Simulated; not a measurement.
Start of a relaxation of a one-dimensional Cl body, 1 atoms a period:

```xyz
1
Lattice="11.0000 0.0000 0.0000 0.0000 11.0000 0.0000 0.0000 0.0000 1.7993" Properties=species:S:1:pos:R:3 pbc="T T T"
Cl     5.5000     5.5000     0.0000
```

All values below come from PBE (plane waves to 420 eV, PAW). Mesh 1×1×168. No spin polarisation. Periodic along z alone, with about 11 Å of vacuum beside it. A hypothetical model. Fermi–Dirac width 0.02 eV. Atoms and the period are free.

Task: What does it relax into, and how much energy is released?

Result: The free energy falls by 2.176 eV a period. With one atom a period the chain has to stay evenly spaced. It can't pair up into Cl₂ molecules, which lie lower in energy.

```xyz
1
Lattice="11.0000 0.0000 0.0000 0.0000 11.0000 0.0000 0.0000 0.0000 2.2929" Properties=species:S:1:pos:R:3 pbc="T T T"
Cl     5.5000     5.5000     0.0000
```
